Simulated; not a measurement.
Consider Pt in the fcc (Cu type) structure (space group Fm-3m, No. 225; a = 3.9721 Å; relaxed with 0.1 eV smearing). Axes: x, y, z lie along the cube axes.

Structures relaxed with PBE (PAW, scalar-relativistic without spin-orbit coupling).

Base:

Simulated powder pattern, Mo Kα, λ = 0.71073 Å (kinematic, ideal powder, no thermal factors, no anomalous dispersion; the 8 strongest lines at most, above 2 %, up to 2θ = 40°):

| 2θ (°) | I/Imax (%) | hkl |
|---|---|---|
| 17.83 | 100 | (111) |
| 20.62 | 51 | (200) |
| 29.32 | 38 | (220) |
| 34.52 | 46 | (311) |
| 36.11 | 13 | (222) |

Modification: biaxial strain +1.67 %, plane normal [111], relaxed out of plane (Cartesian); in-plane vectors clamped, the third vector and the atoms free.

After the change:

Simulated powder pattern, Mo Kα, λ = 0.71073 Å (kinematic, ideal powder, no thermal factors, no anomalous dispersion; the 8 strongest lines at most, above 2 %, up to 2θ = 40°):

| 2θ (°) | d (Å) | I/Imax (%) | hkl |
|---|---|---|---|
| 17.61 | 2.322 | 100 | (1 1 -1) |
| 18.17 | 2.251 | 31 | (111) |
| 20.52 | 1.995 | 67 | (200) |
| 28.82 | 1.428 | 26 | (2 0 -2) |
| 29.53 | 1.394 | 24 | (220) |
| 33.98 | 1.216 | 16 | (1 1 -3) |
| 34.28 | 1.206 | 30 | (3 1 -1) |
| 34.89 | 1.185 | 14 | (311) |

The indices refer to the base's conventional cell; one index is shown for lines that coincide. The space group is now R-3m (No. 166).

Stability against distortions was not tested. All final runs are without spin polarisation.
